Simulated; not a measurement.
Base system: GaN in the wurtzite structure (space group P6_3mc, No. 186; a = 3.183 Å, c = 5.184 Å).

The other end (x = 1) is InN in the wurtzite structure (space group P6_3mc, No. 186): 15.59 Å³/atom, gap 0.07 eV.

The values are results of DFT with r2SCAN, PAW potentials and a 500 eV plane-wave cutoff, no spin-orbit coupling, not measurements.

Before the change:

```
Property                              Value
---------------------  --------------------
Volume per atom                    11.37 Å³
Valence-band top at Γ  0.00, 0.00, -0.04 eV
Band gap                            2.35 eV
```

It is then changed as follows: In replaces 16.7 % of the Ga, ordered in a cell of 12 atoms (starting symmetry R3) and fully relaxed.

Starting cell:

```xyz
12
Lattice="-4.8712 -2.8124 0.0000 -4.8712 2.8124 0.0000 -3.2475 0.0000 -5.2884" Properties=species:S:1:pos:R:3 pbc="T T T"
Ga    -6.4949    -1.8749    -5.2832
Ga    -8.1186     0.9375    -5.2832
Ga    -4.8712     0.9375    -5.2832
Ga    -8.1186    -0.9375    -2.6390
In    -4.8712    -0.9375    -2.6390
Ga    -6.4949     1.8749    -2.6390
N     -6.4949    -1.8749    -1.9873
N     -8.1186     0.9375    -1.9873
N     -4.8712     0.9375    -1.9873
N     -8.1186    -0.9375    -4.6315
N     -4.8712    -0.9375    -4.6315
N     -6.4949     1.8749    -4.6315
```

Estimate the effect on the volume per atom, valence-band top at Γ, mixing energy and band gap.

The volume per atom goes up by 0.64 Å³ (11.37 Å³ → 12.01 Å³); the valence-band top at Γ (three highest levels, from the VBM) changes from 0.00, 0.00, -0.04 eV to 0.00, 0.00, -0.06 eV; the mixing energy amounts to +0.03 eV/atom (to 0.01 eV only: unlike meshes or grids); the band gap falls by 0.58 eV, from 2.35 eV to 1.77 eV.

Each cell is one ordered arrangement of few atoms, which overstates ordering effects compared with a random alloy. Stability against distortions was not tested. A zero or small gap of InN can be the functional's error rather than a property of the material.
